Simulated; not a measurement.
H on the 1x1 (001) (indexed on the two-atom tetragonal cell) surface of TiAl (cut with top plane Al), one in a 2x2 cell: adsorption energies (eV for each) against ½ H2(g) (plane waves, PAW). Structures relaxed with PBE; the other functionals are single points on them, with slab and gas at the same level. No dispersion, zero-point or thermal terms. Rows are starts at which the adsorbate stayed; left out, since it moved away, changed or didn't bind there, or the run didn't converge: hollow Al-Al-Al-Al over Ti at depth 1.9 Å.

Slab: 21 atoms with the H, 7.9 Å thick at the start under the adsorbate (thin: gaps and levels are the slab's own); k 5x5x1, smearing 0.1 eV, dipole-corrected; 8 atoms held, the rest relaxed; each run with such symmetry as its start has; no spin, no spin-orbit, no U, no dispersion correction.

| site | PBE | RPBE | r2SCAN |
|---|---|---|---|
| top Al | -0.26 | ? | -0.31 |
| bridge Al-Al (span 2.8 Å) | -0.17 | ? | -0.20 |

### Question
What belongs in the gaps?

### Answer

- top Al, RPBE: -0.19
- bridge Al-Al (span 2.8 Å), RPBE: -0.09

RPBE moves the energies by 0.08 eV on average against PBE and puts 'top Al' lowest, as PBE does. r2SCAN moves the energies by -0.04 eV on average against PBE and puts 'top Al' lowest, as PBE does.

The program is a first-principles code.
